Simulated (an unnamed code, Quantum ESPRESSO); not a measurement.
# One structure in several programs: InSb (F-43m, 2 atoms in the cell)

Self-consistent single point.

```
CELL_PARAMETERS angstrom
      0.00000     3.24000     3.24000
      3.24000     0.00000     3.24000
      3.24000     3.24000     0.00000
ATOMIC_POSITIONS crystal
  In 0.00000 0.00000 0.00000
  Sb 0.25000 0.25000 0.25000
```

Shared settings, as the unnamed code writes them: kpoints.mp_grid.grid = 6 6 6; magnetization.spin_orbit = true; scf.occupations.method = fermi_dirac; scf.occupations.width = 0.05 eV. Potentials and cutoffs stand in the table.

```csv
code,model,pressure (GPa),cutoff
unnamed code,"PBE with spin-orbit coupling, default PAW files",3.12,default
Quantum ESPRESSO,"PBE, spin-orbit coupling, PSlibrary fully relativistic PAW (PBE, semicore) pseudopotentials",1.95,55 Ry
```

No clean gap comes from the unnamed code and Quantum ESPRESSO: levels at the Fermi energy touch, overlap or are partly filled at this smearing.

The spread over the programs that give each value: pressure within 1.17 GPa.

The unnamed code's pressure is given at a fixed set of plane waves, as the other plane-wave codes print theirs; with its correction for the finite basis it is 3.16 GPa.

The starting cell has typed, rounded lattice constants, without a prior relaxation at this level.

Left out of this page: ABINIT and Elk (with a known weakness of the program); FLEUR and SIESTA (not drawn, or without a comparable value).

Keys are those of the unnamed code.
